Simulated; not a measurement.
The reference is MgSe in the rock salt structure (space group Fm-3m, No. 225; a = 5.450 Å). Axes: x, y, z lie along the cube axes.

Modification: tensile biaxial strain of 1.79 % in the plane normal to [110], as in epitaxy on a mismatched substrate; the out-of-plane cell vector and the atoms relax.

Levels (PAW): PBEsol (420 eV, without spin-orbit coupling); r2SCAN (500 eV, without spin-orbit coupling); HSE06 (420 eV, no spin-orbit coupling).

One geometry, relaxed with PBEsol, under each level:

| level | band gap | lowest conduction level above the VBM at special points | electron mass | pressure |
|---|---|---|---|---|
| PBEsol | 1.61 eV | T 1.61 eV; X 1.64 eV; Γ 2.21 eV; F₂ 2.84 eV | 0.48 mₑ along k, 0.24 mₑ across (at T) | -1.56 GPa |
| r2SCAN | 2.32 eV | T 2.32 eV; X 2.36 eV; Γ 3.21 eV; F₂ 3.54 eV | 0.48 mₑ along k, 0.26 mₑ across (at T) | -0.84 GPa |
| HSE06 | 2.49 eV | T 2.49 eV; X 2.54 eV; Γ 3.30 eV | – | – |

A biaxial case was relaxed in a doubled cell and then solved in the primitive one. Single points use the geometry relaxed with PBEsol. Their cutoffs differ, which shifts pressures a little. HSE06 was sampled on its mesh, a few special points and the semilocal edge points, so its gap is an upper bound. Masses are band curvatures over ±0.01 Å⁻¹ around the edge. Along k means along the line from Γ to the band edge. No phonon test of stability was made. Labels are those of the standard path for the cell's own space group.
